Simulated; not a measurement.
# LiAlO2 (R-3m, No. 166; cell taken from a computed entry): properties by level of theory

```tsv
level (code)	lattice constant a (Å)	c axis length (Å)
LDA	…	13.944
PBE-D3(BJ)	…	14.100
r²SCAN+rVV10	2.792	14.103
```

Question: Some entries are withheld; supply them.

Answer: 
- LDA, lattice constant a (Å): 2.772
- PBE-D3(BJ), lattice constant a (Å): 2.799

Caveats: the relaxation could not lower the start's symmetry, so the cell can be a saddle point above a distorted one (LDA, PBE-D3(BJ), r²SCAN+rVV10). The program's density-functional and Hartree–Fock values are scalar-relativistic unless marked +SOC, with PAW data made under PBE.

Computed values are for the static lattice.
